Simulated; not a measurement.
Consider a periodic stack without vacuum, RuAl (1 1 0) on tetragonal HfO2 (1 0 0) (film strained to the substrate, started from cuts of the bulks and a machine-learned relaxation; both slabs keep their bulk formulas): substrate slab Hf16O32, film Al15Ru15, surface cells [[0, -1], [2, 0]] and [[1, -1], [2, 1]], film strained by -2.0 and +1.2 %, outermost planes HfO/HfO and AlRu/AlRu as cut, which need not be the usual terminations. Its start:

```yaml
crystal:
  lattice:
    - [5.26406, 0.00000, -0.08961]
    - [0.00000, 7.20873, 0.03359]
    - [-0.02257, 3.42897, 27.50976]
  atoms:
    - { symbol: Hf, position: [0.62654, 0.23351, 0.07069] }
    - { symbol: Hf, position: [0.62846, 0.73260, 0.06934] }
    - { symbol: Hf, position: [0.11915, 0.96237, 0.11338] }
    - { symbol: Hf, position: [0.11952, 0.46131, 0.11404] }
    - { symbol: O, position: [0.83789, 0.99016, 0.05900] }
    - { symbol: O, position: [0.84121, 0.48890, 0.05752] }
    - { symbol: O, position: [0.37274, 0.99225, 0.05987] }
    - { symbol: O, position: [0.37700, 0.48499, 0.06088] }
    - { symbol: O, position: [0.90655, 0.20887, 0.12332] }
    - { symbol: O, position: [0.91348, 0.70719, 0.12079] }
    - { symbol: O, position: [0.39148, 0.20466, 0.12853] }
    - { symbol: O, position: [0.39737, 0.70473, 0.12723] }
    - { symbol: Hf, position: [0.51219, 0.16510, 0.20149] }
    - { symbol: Hf, position: [0.48763, 0.67413, 0.20193] }
    - { symbol: Hf, position: [0.99632, 0.89290, 0.25165] }
    - { symbol: Hf, position: [0.97319, 0.40497, 0.25141] }
    - { symbol: O, position: [0.69368, 0.91589, 0.19595] }
    - { symbol: O, position: [0.67454, 0.42824, 0.19776] }
    - { symbol: O, position: [0.20467, 0.91632, 0.18896] }
    - { symbol: O, position: [0.19180, 0.42925, 0.19091] }
    - { symbol: O, position: [0.81849, 0.14359, 0.25319] }
    - { symbol: O, position: [0.77351, 0.64527, 0.26227] }
    - { symbol: O, position: [0.30256, 0.11534, 0.26029] }
    - { symbol: O, position: [0.26461, 0.64681, 0.26183] }
    - { symbol: Hf, position: [0.41014, 0.10440, 0.33365] }
    - { symbol: Hf, position: [0.45558, 0.59222, 0.33047] }
    - { symbol: Hf, position: [0.89087, 0.84142, 0.38546] }
    - { symbol: Hf, position: [0.93194, 0.32468, 0.38171] }
    - { symbol: O, position: [0.59603, 0.86058, 0.33120] }
    - { symbol: O, position: [0.63893, 0.34285, 0.32330] }
    - { symbol: O, position: [0.10685, 0.87332, 0.32669] }
    - { symbol: O, position: [0.14712, 0.34459, 0.32083] }
    - { symbol: O, position: [0.70188, 0.08414, 0.39403] }
    - { symbol: O, position: [0.76760, 0.57666, 0.38109] }
    - { symbol: O, position: [0.19642, 0.07872, 0.39672] }
    - { symbol: O, position: [0.26475, 0.53370, 0.39243] }
    - { symbol: Hf, position: [0.35673, 0.00715, 0.46658] }
    - { symbol: Hf, position: [0.31862, 0.51898, 0.46822] }
    - { symbol: Hf, position: [0.83514, 0.73672, 0.51293] }
    - { symbol: Hf, position: [0.82080, 0.25011, 0.51595] }
    - { symbol: O, position: [0.56909, 0.76768, 0.45457] }
    - { symbol: O, position: [0.50727, 0.26745, 0.46879] }
    - { symbol: O, position: [0.07456, 0.76888, 0.45503] }
    - { symbol: O, position: [0.00135, 0.32966, 0.45506] }
    - { symbol: O, position: [0.63088, 0.97270, 0.52399] }
    - { symbol: O, position: [0.60423, 0.50662, 0.52428] }
    - { symbol: O, position: [0.08950, 0.02009, 0.51566] }
    - { symbol: O, position: [0.08045, 0.49274, 0.52751] }
    - { symbol: Al, position: [0.10671, 0.12671, 0.63106] }
    - { symbol: Al, position: [0.44273, 0.46363, 0.62763] }
    - { symbol: Al, position: [0.77011, 0.79713, 0.63144] }
    - { symbol: Ru, position: [0.94192, 0.46201, 0.63082] }
    - { symbol: Ru, position: [0.26905, 0.79115, 0.63426] }
    - { symbol: Ru, position: [0.60712, 0.12964, 0.63249] }
    - { symbol: Al, position: [0.44437, 0.92450, 0.70695] }
    - { symbol: Al, position: [0.77946, 0.25929, 0.70589] }
    - { symbol: Al, position: [0.10761, 0.58783, 0.70660] }
    - { symbol: Ru, position: [0.27860, 0.25890, 0.70606] }
    - { symbol: Ru, position: [0.61010, 0.58876, 0.70631] }
    - { symbol: Ru, position: [0.94337, 0.92413, 0.70757] }
    - { symbol: Al, position: [0.78032, 0.71781, 0.78393] }
    - { symbol: Al, position: [0.11596, 0.05248, 0.78389] }
    - { symbol: Al, position: [0.44766, 0.38512, 0.78390] }
    - { symbol: Ru, position: [0.61434, 0.05291, 0.78370] }
    - { symbol: Ru, position: [0.94809, 0.38461, 0.78376] }
    - { symbol: Ru, position: [0.28159, 0.71788, 0.78375] }
    - { symbol: Al, position: [0.11792, 0.51264, 0.86151] }
    - { symbol: Al, position: [0.45337, 0.84678, 0.86131] }
    - { symbol: Al, position: [0.78535, 0.17876, 0.86172] }
    - { symbol: Ru, position: [0.95230, 0.84682, 0.86043] }
    - { symbol: Ru, position: [0.28588, 0.17973, 0.86079] }
    - { symbol: Ru, position: [0.61935, 0.51337, 0.86057] }
    - { symbol: Al, position: [0.45763, 0.30911, 0.93710] }
    - { symbol: Al, position: [0.79202, 0.64121, 0.93781] }
    - { symbol: Al, position: [0.12542, 0.97555, 0.93749] }
    - { symbol: Ru, position: [0.29170, 0.64493, 0.93459] }
    - { symbol: Ru, position: [0.62550, 0.97378, 0.93550] }
    - { symbol: Ru, position: [0.95623, 0.30962, 0.93534] }
```

The start was prepared with a machine-learned potential, and the result is one local minimum, with the in-plane cell held and forces under 0.04 eV/Å; the film can end far from its bulk form. The HfO2 slab is cut from the tetragonal phase but has already left it in the start above: its Hf planes along the stack, evenly spaced in that phase, lie in close pairs, and they stay so in the relaxed stack.

Level of theory: PBE (plane waves to 420 eV, PAW). Spin–orbit coupling is left out; the runs are not spin-polarised; PBE gaps are too small against experiment. Its k-point mesh 5×4×1, Fermi–Dirac width 0.05 eV.

Q: Predict the relaxed interface.

A: 
| Property | Result |
|---|---|
| interface area | 38.0 Å² |
| period | 26.16 Å |
| heights between the nearest atoms of the two slabs at the two interfaces | 1.92 and 1.92 Å |
| Hf–Ru contacts across the interfaces within 1.22 times the sum of covalent radii | 12, mean 3.41 Å |
| Al–Hf contacts across the interfaces within 1.22 times the sum of covalent radii | 6, mean 3.04 Å |
| O–Ru contacts across the interfaces within 1.22 times the sum of covalent radii | 4, mean 2.30 Å |
| Al–O contacts across the interfaces within 1.22 times the sum of covalent radii | 4, mean 2.08 Å |
